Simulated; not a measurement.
A computed series for RbOH: pressure series

The parent structure is RbOH (space group P2_1/m, No. 11; a cell from a computed database, its experimental status unchecked).

```xyz
6
Lattice="4.1471 0.0000 0.0000 0.0000 4.1187 0.0000 -1.4863 0.0000 5.7702" Properties=species:S:1:pos:R:3 pbc="T T T"
Rb     0.2920     1.0297     1.6727
Rb     2.3688     3.0890     4.0974
H      0.5990     1.0297     5.3201
H      2.0617     3.0890     0.4501
O      0.2098     1.0297     4.4272
O      2.4509     3.0890     1.3429
```

Cell and atoms are relaxed at each pressure.

Computed with PBEsol, PAW, 420 eV (no spin-orbit coupling).

```csv
P (GPa),V (Å³/atom)
0.89,15.755
2.10,15.077
4.50,14.111
9.00,12.922
15.00,11.891
22.50,11.008
```

Task: Fit a third-order Birch–Murnaghan equation of state.

Result: Least squares on P(V) = (3B₀/2)[(V₀/V)^(7/3) − (V₀/V)^(5/3)]·[1 + (3/4)(B₀′ − 4)((V₀/V)^(2/3) − 1)] gives V₀ = 16.34 Å³/atom, B₀ = 22 GPa and B₀′ = 4.9.

Between the base and pressure 2.1 GPa the gap moves from 3.20 eV to 3.46 eV, a mean slope of 130 meV/GPa.

Load acts through the strain it causes; cell and atoms are relaxed under it. No phonon test of stability was made. Competing high-pressure phases were not computed.
